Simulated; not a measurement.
A self-consistent single point of NiPt₃ (Pm-3m, 4 atoms in the cell) with the unnamed code.

Method: PBEsol, PAW files made with PBE (plane waves; the unnamed code).

The change in words: lattice scaled by 0.98. Reference geometry:
```
NiPt3
1.0
    3.83846     0.00000     0.00000
    0.00000     3.83846     0.00000
    0.00000     0.00000     3.83846
Ni Pt
1 3
Direct
  0.00000   0.00000   0.00000
  0.00000   0.50000   0.50000
  0.50000   0.00000   0.50000
  0.50000   0.50000   0.00000
```
Moments meant for the start (each program seeds them in its own way; μB, in the order of the atoms Ni Pt Pt Pt): 2.0 0.0 0.0 0.0.

Reference input (self-consistent single point, DFT, PBEsol, plane waves, PAW files made with PBE): kpoints.mp_grid.grid = 9 9 9; hamiltonian.xc = pbesol; hamiltonian.pseudopotentials = {kind: paw} (an earlier, softer set of the program's PAW files); magnetization.spin_polarized = true; scf.occupations.method = gaussian; scf.occupations.width = 0.1 eV. This run's input differs from it in these lines:

```diff
@@ -2,5 +2,5 @@
   lattice:
-    - [3.838463, 0.000000, 0.000000]
-    - [0.000000, 3.838463, 0.000000]
-    - [0.000000, 0.000000, 3.838463]
+    - [3.761694, 0.000000, 0.000000]
+    - [0.000000, 3.761694, 0.000000]
+    - [0.000000, 0.000000, 3.761694]
   atoms:
```

Output (repeated stretches shortened):

```
SCF iter   1: F=—  HF=-42961.513773 eV  |F-HF|=—  |Δ(HF+E_count)|=         —  Δρ=1.24e-1 (↑8.34e-2 ↓1.24e-1)  dr2=9.13e0  dr2_m=3.72e0  M=0.793 μB ∫|m|=0.828 μB  β_m=0.30  ethr=3.10e-3  ⟨swp⟩=5.5  Hψ=10333  notcnv=0  defer=14
Mixer restart at iter 1: flushing history
all-band conjugate gradients solve this SCF's bands
preconditioner: auto → Kerker (q_TF=auto, 2.869 Å⁻¹)
   [... lines left out ...]
SCF iter  12: F=—  HF=-42961.268861 eV  |F-HF|=—  |Δ(HF+E_count)|=   1.09e-8  Δρ=5.00e-6 (↑7.38e-7 ↓5.00e-6)  dr2=1.41e-8  dr2_m=2.32e-9  M=1.136 μB ∫|m|=1.195 μB  β_m=1.00  ethr=3.36e-10  ⟨swp⟩=1.9  Hψ=3354  notcnv=0  defer=207
SCF iter  13: F=-42961.268860 eV  HF=-42961.268861 eV  |F-HF|=7.04e-9  |Δ(HF+E_count)|=  8.29e-10  Δρ=3.49e-6 (↑8.16e-7 ↓3.49e-6)  dr2=7.90e-9  dr2_m=1.16e-9  M=1.136 μB ∫|m|=1.195 μB  ethr=1.96e-11  ⟨swp⟩=7.8  Hψ=11633  notcnv=0
SCF 1 converged in 13 iterations: F = -42961.268860 eV  dr2 = 7.90e-9
Magnetization: 1.1357 μB (36.5679 up, 35.4321 down)
Absolute magnetization: 1.1955 μB (∫|ρ↑−ρ↓|, with the PAW one-centre terms)
Spin contamination: 0.0192 ħ² per cell (⟨S²⟩ above its minimum at these occupations)
Per-site moments (μB) at R_I (Å): [(0.6701826002454038, 1.097216726161359), (0.16253688372175792, 1.097216726161359), (0.16253688372175698, 1.097216726161359), (0.1625368837217577, 1.097216726161359)]
Free energy (F): -42961.268860 eV
Internal energy: -42961.235820 eV  (E = F + TS)
E sigma→0 (E₀):  -42961.252340 eV
Entropy (-TS):   -0.033040 eV (-8.260 meV/atom)
Fermi energy:    23.800404 eV
--- Forces (eV/Å), atoms counted from 1 ---
  atom   1  Ni     0.00000000     0.00000000     0.00000000
   [... zero for the other atoms too ...]
--- Stress (GPa, compression-positive) ---
       15.548743       0.000000       0.000000
        0.000000      15.548743       0.000000
        0.000000       0.000000      15.548743
  P = ⅓ Tr σ = 15.5487 GPa (155.487 kbar)
  The stress holds the Pulay correction. Without it, at fixed plane waves, as pw.x and ABINIT print it: P = 15.4514 GPa
```

The run converged in 13 iterations. Against the reference run the free energy rises by 30.5 meV/atom, the pressure goes from -2.68 to 15.55 GPa and the size of the net moment goes from 0.32 to 0.28 μB/atom.

The starting cell comes from a database of computed structures (which also holds hypothetical and non-ambient phases and stackings), without a prior relaxation at this level. Its lattice was rescaled by a random factor within 2.5 % of one. For this run, on top of that: lattice scaled by 0.98. With one magnetic atom in the cell only a parallel order is possible. With a pressure of about 16 GPa the cell is away from its equilibrium volume at this level. The unnamed code's pressure includes its estimate of the finite-basis (Pulay) stress.

Keys are those of the unnamed code.
